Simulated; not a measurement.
## Response to strain in BaZrO3

Take BaZrO3 in the cubic perovskite structure (space group Pm-3m, No. 221; a = 4.227 Å) as the base. Axes: x, y, z lie along the cube axes.

Strains are applied to the cell and any free atomic positions relax.

Calculations: PBE/PAW, no spin-orbit coupling.

Notes on the quantities. energy relative to the base: free energy F; pressure: mean of the normal stresses, compression positive.

| change | band gap | energy relative to the base | smallest direct gap | pressure |
|---|---|---|---|---|
| base | 3.18 eV | 0 meV/atom | 3.40 eV | 0.01 GPa |
| tensor shear ε_xy = +1.33 % | 3.07 eV | +2.8 meV/atom | 3.26 eV | 0.04 GPa |
| tensor shear ε_xy = +0.67 % | 3.12 eV | +0.7 meV/atom | 3.33 eV | 0.02 GPa |
| tensor shear ε_xy = +1.67 % | 3.04 eV | +4.4 meV/atom | 3.22 eV | 0.06 GPa |
| tensor shear ε_xy = +0.33 % | 3.15 eV | +0.2 meV/atom | 3.37 eV | 0.01 GPa |
| tensor shear ε_xy = +1.00 % | 3.10 eV | +1.6 meV/atom | 3.30 eV | 0.03 GPa |

Whether these cells are dynamically stable was not tested.
